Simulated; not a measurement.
Start of a relaxation of fluorite (0 0 1) on zinc-blende GaAs (0 0 1) (film strained to the substrate, faces as cut), prepared with a machine-learned potential:

```yaml
crystal:
  lattice:
    - [4.06279, 0.00000, -0.15141]
    - [0.00000, 4.06279, 0.04279]
    - [-0.73895, 0.63606, 26.58967]
  atoms:
    - { symbol: As, position: [0.94221, 0.58387, 0.13820] }
    - { symbol: As, position: [0.42002, 0.12117, 0.02547] }
    - { symbol: As, position: [0.02246, 0.54521, 0.35515] }
    - { symbol: As, position: [0.47400, 0.05321, 0.24652] }
    - { symbol: As, position: [0.16775, 0.71875, 0.52704] }
    - { symbol: As, position: [0.59648, 0.00062, 0.46602] }
    - { symbol: Ga, position: [0.94893, 0.06858, 0.19121] }
    - { symbol: Ga, position: [0.41596, 0.60406, 0.08150] }
    - { symbol: Ga, position: [0.07474, 0.03989, 0.40818] }
    - { symbol: Ga, position: [0.49810, 0.53461, 0.30038] }
    - { symbol: Ga, position: [0.67145, 0.36659, 0.54079] }
    - { symbol: Ca, position: [0.79106, 0.70652, 0.76194] }
    - { symbol: Ca, position: [0.23881, 0.19823, 0.66038] }
    - { symbol: Ca, position: [0.89960, 0.65191, 0.96203] }
    - { symbol: Ca, position: [0.35976, 0.18206, 0.86405] }
    - { symbol: F, position: [0.26808, 0.72483, 0.71934] }
    - { symbol: F, position: [0.76128, 0.21955, 0.71103] }
    - { symbol: F, position: [0.71685, 0.20216, 0.60987] }
    - { symbol: F, position: [0.22360, 0.70547, 0.61976] }
    - { symbol: F, position: [0.38280, 0.66318, 0.91986] }
    - { symbol: F, position: [0.88208, 0.16448, 0.91660] }
    - { symbol: F, position: [0.84084, 0.19665, 0.81455] }
    - { symbol: F, position: [0.34813, 0.69340, 0.82009] }
```

All values below come from PBE (plane waves to 420 eV, PAW). Spin–orbit coupling is left out; the runs are not spin-polarised. Its k-point mesh 6×6×1, Fermi–Dirac width 0.05 eV.

Held fixed: cell quantities a, b, gamma; free forces relaxed under 0.04 eV/Å.

**Question.** What does it relax into, and how much energy is released?

**Answer.** The energy falls by 0.471 eV, and the end has space group P1.

```yaml
crystal:
  lattice:
    - [4.06399, -0.00028, -0.11479]
    - [-0.00074, 4.06297, 0.02022]
    - [-0.49430, 0.48701, 26.73055]
  atoms:
    - { symbol: As, position: [0.92958, 0.60768, 0.13879] }
    - { symbol: As, position: [0.39642, 0.12481, 0.02885] }
    - { symbol: As, position: [0.99610, 0.57664, 0.35341] }
    - { symbol: As, position: [0.46254, 0.09127, 0.24601] }
    - { symbol: As, position: [0.26656, 0.75387, 0.53811] }
    - { symbol: As, position: [0.52711, 0.04609, 0.46246] }
    - { symbol: Ga, position: [0.94642, 0.09954, 0.19183] }
    - { symbol: Ga, position: [0.41269, 0.61630, 0.08377] }
    - { symbol: Ga, position: [0.01311, 0.06820, 0.40731] }
    - { symbol: Ga, position: [0.48067, 0.58301, 0.29940] }
    - { symbol: Ga, position: [0.75654, 0.39537, 0.53496] }
    - { symbol: Ca, position: [0.80783, 0.66965, 0.76179] }
    - { symbol: Ca, position: [0.27164, 0.17818, 0.66034] }
    - { symbol: Ca, position: [0.87616, 0.63720, 0.96225] }
    - { symbol: Ca, position: [0.34628, 0.15347, 0.86366] }
    - { symbol: F, position: [0.29593, 0.67938, 0.72111] }
    - { symbol: F, position: [0.78937, 0.17724, 0.70924] }
    - { symbol: F, position: [0.74852, 0.19839, 0.60250] }
    - { symbol: F, position: [0.22911, 0.68194, 0.62389] }
    - { symbol: F, position: [0.36338, 0.64193, 0.92092] }
    - { symbol: F, position: [0.86187, 0.14356, 0.91527] }
    - { symbol: F, position: [0.83135, 0.16130, 0.81323] }
    - { symbol: F, position: [0.33582, 0.65998, 0.82084] }
```
